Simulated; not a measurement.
**One base run on a (001) slab of TaAs (cut from a parent of space group no. 109; 8 atoms in the cell) and variants with one or two settings moved**

```
CELL_PARAMETERS angstrom
      3.45017     0.00000     0.00000
      0.00000     3.45017     0.00000
      0.00000     0.00000    20.76580
ATOMIC_POSITIONS crystal
  Ta 0.50000 0.00000 0.33535
  Ta 0.50000 0.50000 0.75922
  Ta 0.00000 0.50000 0.61793
  Ta 0.00000 0.00000 0.47664
  As 0.50000 0.00000 0.66465
  As 0.00000 0.00000 0.24078
  As 0.00000 0.50000 0.38207
  As 0.50000 0.50000 0.52336
```

Base run A: PBE, self-consistent single point.

Its settings: basis.ecutwfc = 420 eV; kpoints.mp_grid.grid = 5 5 1; hamiltonian.xc = pbe; hamiltonian.pseudopotentials = {kind: paw}, with the files named one by one; scf.occupations.method = methfessel_paxton; scf.occupations.width = 0.1 eV; efield.axis = 3; efield.dipole_correction = true.

The starting cell comes from a database of computed structures (which also holds hypothetical and non-ambient phases and stackings), without a prior relaxation at this level. The slab is cut from that crystal, and its faces are unrelaxed. Its lattice was rescaled in the plane by a random factor within 2.5 % of one. Spin-orbit coupling is off. Spin polarisation is off. In the base run, forces exceed 1 eV/Å. Without a gap this mesh is coarse (it stands for a supercell whose shortest in-plane vector is 17 Å).

ΔF is the free energy per atom less that of run A. A dash stands where there is no value to compare (another energy zero or no entropy term, no result, no spin, no clean gap, or a mesh too coarse for one). Absolute energies have different zeros for different potentials, functionals, Hubbard and dispersion terms and are not compared across them.

Runs:
- B: vacuum of 18 angstrom (first run: 10 Å)
- C: hamiltonian.dispersion: default → d3bj [PBE-D3BJ]
- D: scf.occupations.method: methfessel_paxton → gaussian; scf.occupations.width: 0.1 eV → 0.2 eV
- E: kpoints.mp_grid.grid: 5 5 1 → 13 13 1
- F: scf.occupations.width: 0.1 eV → 0.3 eV
- G: kpoints.mp_grid.grid: 5 5 1 → 7 7 1; scf.occupations.width: 0.1 eV → 0.3 eV
- H: scf.mixing.preconditioner: default (the program chose LDOS) → kerker_dos
- I: scf.mixing.algorithm: default (the program chose MSR1) → msr1; scf.mixing.ndim: default → 12
- J: scf.mixing.algorithm: default (the program chose MSR1) → broyden; scf.mixing.beta: default → 0.2

```json
[
 {"run": "A", "ΔF (meV/atom)": "0.00", "largest force (eV/Å)": "1.147", "k-points": "9"},
 {"run": "B", "ΔF (meV/atom)": "-0.02", "largest force (eV/Å)": "1.147", "k-points": "9"},
 {"run": "C", "ΔF (meV/atom)": "–", "largest force (eV/Å)": "1.144", "k-points": "9"},
 {"run": "D", "ΔF (meV/atom)": "-9.8", "largest force (eV/Å)": "1.129", "k-points": "9"},
 {"run": "E", "ΔF (meV/atom)": "-2.5", "largest force (eV/Å)": "1.104", "k-points": "49"},
 {"run": "F", "ΔF (meV/atom)": "-2.6", "largest force (eV/Å)": "1.145", "k-points": "9"},
 {"run": "G", "ΔF (meV/atom)": "-2.6", "largest force (eV/Å)": "1.111", "k-points": "16"},
 {"run": "H", "ΔF (meV/atom)": "0.00", "largest force (eV/Å)": "1.147", "k-points": "9"},
 {"run": "I", "ΔF (meV/atom)": "0.00", "largest force (eV/Å)": "1.147", "k-points": "9"},
 {"run": "J", "ΔF (meV/atom)": "0.00", "largest force (eV/Å)": "1.147", "k-points": "9"}
]
```

Run I against A: The free energy stays essentially unchanged (within 1 meV/atom) and the largest force stays at 1.147 eV/Å.

Run D against A: The free energy falls by 9.8 meV/atom and the largest force goes from 1.147 to 1.129 eV/Å.

Run E against A: The free energy goes down by 2.5 meV/atom and the largest force goes from 1.147 to 1.104 eV/Å.

Keys are those of the program.
